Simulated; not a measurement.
Base system: BaTe in the rock salt structure (space group Fm-3m, No. 225; a = 7.064 Å). Axes: x, y, z lie along the cube axes.

The values are results of PBE (PAW; 420 eV plane waves; no SOC), not measurements.

Base values:

The valence-band top at Γ is 0.00, 0.00, 0.00 eV and the valley order is X along ⟨100⟩ 1.66 eV; Γ 2.87 eV. The electron mass is 1.3 mₑ along k, 0.28 mₑ across (at X).

Perturbation: the cell is stretched by 2.00 % along z with no lateral relaxation, atoms relaxed at fixed cell.

### Question
Predict the new valence-band top at Γ.

### Answer
The valence-band top at Γ (three highest levels, from the VBM) goes from 0.00, 0.00, 0.00 eV to 0.00, 0.00, -0.04 eV.

### Question
What does the calculation give for the valley order after the change?

### Answer
The valley order (the lowest conduction-band minima on the path, energy above the VBM, named in the base's zone) changes from X along ⟨100⟩ 1.66 eV; Γ 2.87 eV to X along [001] 1.68 eV; X along [100] 1.68 eV; Γ 2.77 eV.

### Question
Estimate the effect on the energy relative to the base.

### Answer
The energy increases by 3.4 meV/atom.

### Question
Estimate the effect on the electron mass.

### Answer
The electron mass becomes 1.4 mₑ along k, 0.28 mₑ across (at X) (base: 1.3 mₑ along k, 0.28 mₑ across (at X)).

Spin-orbit coupling, missing from the scalar runs, can matter with Te. The levels and masses belong to the bands next to the band gap. The cells carry an imposed strain or load. Effective masses come from finite differences of ±0.01 Å⁻¹. Along k means along the line from Γ to the band edge. No phonon test of stability was made.
